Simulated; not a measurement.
Starting structure for a constructed model of the (0001) surface of 4H silicon carbide, Si-terminated, (√3x√3)R30° Sb adatom at H3 (bottom of the slab: 3 H on 3 bottom sites).

```xyz
28
Lattice="4.6411 2.6796 0.0000 -4.6411 2.6796 0.0000 0.0000 0.0000 27.5000" Properties=species:S:1:pos:R:3 pbc="T T T"
C      0.0000     0.0000     9.2551
C     -1.5470     2.6796     9.2551
C      1.5470     2.6796     9.2551
Si    -1.5470     0.8932     9.8893
Si     1.5470     0.8932     9.8893
Si     0.0000     3.5727     9.8893
C     -1.5470     0.8932    11.7940
C      1.5470     0.8932    11.7940
C      0.0000     3.5727    11.7940
Si     0.0000     0.0000    12.4211
Si    -1.5470     2.6796    12.4211
Si     1.5470     2.6796    12.4211
C      0.0000     0.0000    14.3198
C     -1.5470     2.6796    14.3198
C      1.5470     2.6796    14.3198
Si    -3.0941     1.7864    14.9540
Si     0.0000     1.7864    14.9540
Si     3.0941     1.7864    14.9540
C     -3.0941     1.7864    16.8586
C      0.0000     1.7864    16.8586
C      3.0941     1.7864    16.8586
Si     0.0000     0.0000    17.4857
Si    -1.5470     2.6796    17.4857
Si     1.5470     2.6796    17.4857
H      0.0000     0.0000     8.1251
H     -1.5470     2.6796     8.1251
H      1.5470     2.6796     8.1251
Sb    -1.5470     0.8932    19.3749
```

Calculation: PBE (plane waves to 420 eV, PAW).

Slab: 28 atoms, 11.2 Å thick at the start with caps and adatoms (thin: gaps and levels are the slab's own); k 6x6x1, smearing 0.025 eV, dipole-corrected; 6 atoms held, the rest relaxed; start symmetry kept, larger cells not searched; no spin, no spin-orbit, no U. Held atoms (counted from 1): 1, 2, 3, 4, 5, 6.

Problem. Which atoms move most when this structure relaxes, how far, and what energy is gained?

Solution. the energy falls by 0.62 eV. In PBE it lies 0.11 eV a 1x1 cell over the lowest computed structure of the same composition ((√3x√3)R30° Sb adatom at T4). Moves over a fifth of the largest (Å, atoms counted from 1):

```json
[
 {"atom": "Sb28", "Δx": "0.00", "Δy": "0.00", "Δz": "0.28"},
 {"atom": "Si22", "Δx": "-0.07", "Δy": "0.04", "Δz": "0.03"},
 {"atom": "Si23", "Δx": "0.00", "Δy": "-0.08", "Δz": "0.03"},
 {"atom": "Si24", "Δx": "0.07", "Δy": "0.04", "Δz": "0.03"}
]
```

Path of the relaxation:

```csv
step,E − E_final (eV)
1,0.617
2,0.064
3,0.010
4,0.002
5,0.000
6,0.000
```
